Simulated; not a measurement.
**TlBr: response to strain**

Start from TlBr in the CsCl type structure (space group Pm-3m, No. 221; a = 4.053 Å). Axes: x, y, z lie along the cube axes.

Strains are applied to the cell and any free atomic positions relax; under biaxial strain the out-of-plane vector relaxes too.

Calculations: plane-wave PAW DFT at the PBE level (unnamed code 420 eV), scalar-relativistic without spin-orbit coupling.

```csv
"biaxial strain, plane normal [001], relaxed out of plane (%)",out-of-plane strain (%)
-3,2.16
-2.5,1.77
-2,1.39
-1.5,?
-1,0.66
-0.5,0.31
0,0.00
```

Q: Fit ε⊥ = −νε + γε² (strains in %) to the rows shown and predict the withheld row.

A: Least squares on the printed values gives ν = 0.63 (the biaxial Poisson response) and γ = 0.030 (largest residual 0.01 %); this predicts 1.01 %, and the run gives 1.02 %, in agreement.

Whether these cells are dynamically stable was not tested.
